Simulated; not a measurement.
A structure of Y-slab on GaS (a run towards one local minimum of the spacing) (with S of the lower layer towards Y of the upper; layers strained to one cell) off equilibrium:

```xyz
8
Lattice="3.5913 0.0000 0.0000 -1.7957 3.1102 0.0000 0.0000 0.0000 33.9700" Properties=species:S:1:pos:R:3 pbc="T T T"
S      1.7957     1.0367     9.0000
Ga     0.0000     2.0735    10.0900
Ga     0.0000     2.0735    12.5500
S      1.7957     1.0367    13.6400
Y      0.0000     0.0000    16.5400
Y      0.0000     2.0735    19.3500
Y      0.0000     0.0000    22.1600
Y      0.0000     2.0735    24.9700
```

Method: PBE (plane waves to 420 eV, PAW). Spin–orbit coupling is left out. Its k-point mesh 15×15×1, Fermi–Dirac width 0.05 eV. A dipole correction is on.

Problem. What forces act on the atoms (eV/Å, in the order given)?

Solution. 
```json
[
 {"atom": "S1", "Fx": "0.000", "Fy": "0.000", "Fz": "-0.070"},
 {"atom": "Ga2", "Fx": "0.000", "Fy": "0.000", "Fz": "0.033"},
 {"atom": "Ga3", "Fx": "0.000", "Fy": "0.000", "Fz": "-0.687"},
 {"atom": "S4", "Fx": "0.000", "Fy": "0.000", "Fz": "1.022"},
 {"atom": "Y5", "Fx": "0.000", "Fy": "0.000", "Fz": "-0.193"},
 {"atom": "Y6", "Fx": "0.000", "Fy": "0.000", "Fz": "-0.338"},
 {"atom": "Y7", "Fx": "0.000", "Fy": "0.000", "Fz": "0.247"},
 {"atom": "Y8", "Fx": "0.000", "Fy": "0.000", "Fz": "-0.013"}
]
```
